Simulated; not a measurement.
Structures of equal composition on the (0001) surface of wurtzite CdS (Cd plane on top): 2x2 S adatom at H3; 2x2 S adatom at T1; 2x2 S adatom at T4. The slabs share one bottom face, and each structure is named by its start. These are constructed structures in small cells; real faces may alloy, dewet or reconstruct in larger ones, and not all known structures of the face are among them. Slabs of about 14 Å with all that they carry, Fermi-Dirac smearing of 0.025 eV. Bottom of the slabs: H caps. Relaxed from the named starts with such symmetry as they have, on meshes of like density; energies extrapolated to zero smearing; no spin-orbit coupling, no U. Spin-polarised runs, if any, are marked in brackets, and their order is one that fits the cell; the others ran without spin.

Host crystal: wurtzite CdS, with a band gap (PBE, scalar-relativistic without spin-orbit coupling).

Method: PBE (plane waves to 420 eV, PAW).

Question: Rank these by energy per 1x1 cell (lowest first), as PBE gives it.

Answer: 2x2 S adatom at H3 (0.000 eV, gap 1.04 eV on the mesh), 2x2 S adatom at T4 (0.061 eV (1 S–S bonds broke), gap 0.84 eV on the mesh), 2x2 S adatom at T1 (0.449 eV, no gap over 0.04 eV on the mesh)
